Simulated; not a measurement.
System: Y vacancy in YPd3 (Pm-3m) (neutral cell). The step: one Pd neighbour of the other sublattice jumps into the vacancy and becomes an antisite; the atom moves 2.81 Å along (0.48, 0.48, 0.00) of the unit cell; from a vacant Y site with 12 nearest neighbours to a vacant Pd site with 12 nearest neighbours, Pd on the Y site 2.92 Å away; the moving atom starts with neighbours 4 Pd at 2.84, 4 Pd at 2.96; 2 Y at 2.92, Y at 2.99 Å and ends with 4 Pd at 2.82, 6 Pd at 2.85, Pd at 2.89 Å. A PBE band (plane-wave PAW, a 2×2×2 k-point mesh shifted by half a step, 32 host sites, 39 SCF runs with any check of the saddle's order, static, no finite-size correction) gives a forward barrier of 0.82 eV. The program found a first-order saddle point. Forms of the defect that were not tried may lie lower. The order of the sites in energy changes with the mesh.

Single points at the band's start and saddle point can refine it. Rough cost of one point, in units of the band's mean SCF on the same machine:

```
Level                                                          Cost of one point
-------------------------------------------------------------  -----------------
PBE, a 4×4×4 k-point mesh shifted by half a step                         about 6
r2SCAN at 500 eV, a 2×2×2 k-point mesh shifted by half a step            about 3
```

Question: Which of these move the barrier by more than 0.1 eV, and how far does each move it?

Answer: Not one does. PBE, a 4×4×4 k-point mesh shifted by half a step: +0.03 eV; r2SCAN at 500 eV, a 2×2×2 k-point mesh shifted by half a step: -0.04 eV. Each functional is compared with PBE at the same k-points.

The program is a quantum-chemistry and plane-wave code.
